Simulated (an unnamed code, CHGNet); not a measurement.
## Ti (hcp), prismatic {10-10} plane, cut in the gap of 1.70 Å, slip along 1/3<11-20>

One fault in a tilted periodic cell of 12 layers (15.274 Å high, held); atoms relax along the normal alone, which with the held height raises the peaks somewhat. Slip vector 2.939 Å long. Levels: PBE (unnamed code, plane waves, PAW) and the machine-learned potential CHGNet 0.3.0.

Spin-orbit coupling is left out.

| fraction of slip | CHGNet γ (mJ/m²) | PBE γ (mJ/m²) |
|---|---|---|
| 0.000 | 0 | 0 |
| 0.083 | 15 | 42 |
| 0.167 | 48 | 127 |
| 0.250 | 77 | 223 |
| 0.333 | 100 | ___ |
| 0.417 | 120 | 283 |
| 0.500 | 127 | ___ |
| 0.583 | 120 | 283 |
| 0.667 | 100 | ___ |
| 0.750 | 77 | 223 |
| 0.833 | 48 | 127 |
| 0.917 | 15 | 41 |

**Question.** Complete the blanks.

**Answer.** 
- 0.333, PBE γ (mJ/m²): 285
- 0.500, PBE γ (mJ/m²): 265
- 0.667, PBE γ (mJ/m²): 285

At the PBE peak CHGNet gives 35 % of the PBE energy.
